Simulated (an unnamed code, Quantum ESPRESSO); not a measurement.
## One structure in several programs: Hf2HC (P1, 4 atoms in the cell)

Self-consistent single point, at a second geometry (atoms moved at random). First geometry:

```
Hf2HC
1.0
    1.67971     0.96978     5.28561
   -1.67971     0.96978     5.28561
    0.00000    -1.93956     5.28561
Hf H C
2 1 1
Cartesian
  0.00000   0.00000  11.97899
  0.00000   0.00000   3.87783
  0.00000   0.00000   0.00000
  0.00000   0.00000   7.92841
```

Second geometry:
```
CELL_PARAMETERS angstrom
      1.67971     0.96978     5.28561
     -1.67971     0.96978     5.28561
      0.00000    -1.93956     5.28561
ATOMIC_POSITIONS crystal
  Hf 0.76200 0.74764 0.76270
  Hf 0.24778 0.23454 0.24749
  H  0.99606 0.00957 0.00430
  C  0.49416 0.50826 0.48551
```

Shared settings, as the unnamed code writes them: kpoints.mp_grid.grid = 11 11 11; scf.occupations.method = gaussian; scf.occupations.width = 0.272 eV. Potentials and cutoffs stand in the table.

```tsv
code	model	ΔF from the first geometry (meV/atom)	pressure (GPa)	largest force (eV/Å)	cutoff
unnamed code	PBEsol, PAW files made with PBE	11.8	-11.07	1.253	420 eV
Quantum ESPRESSO	PBEsol, GBRV 1.5 ultrasoft (PBESOL) pseudopotentials	11.9	-11.44	1.270	40 Ry
```

Size of the force on each atom (eV/Å): Sizes of forces hide their directions.

```tsv
code	Hf1	Hf2	H3	C4
unnamed code	0.660	0.517	0.154	1.253
Quantum ESPRESSO	0.666	0.527	0.156	1.270
```

On the unnamed code's run: spin-orbit coupling is off.

The spread over the programs that give each value: ΔF from the first geometry within 0.1 meV/atom; pressure within 0.37 GPa; largest force within 0.017 eV/Å.

The unnamed code's pressure is given at a fixed set of plane waves, as the other plane-wave codes print theirs; with its correction for the finite basis it is -10.94 GPa.

The starting cell comes from a database of computed structures (which also holds hypothetical and non-ambient phases and stackings), without a prior relaxation at this level. Its lattice was rescaled by a random factor within 2.5 % of one. For this run, on top of that: atoms moved at random.

Keys are those of the unnamed code.
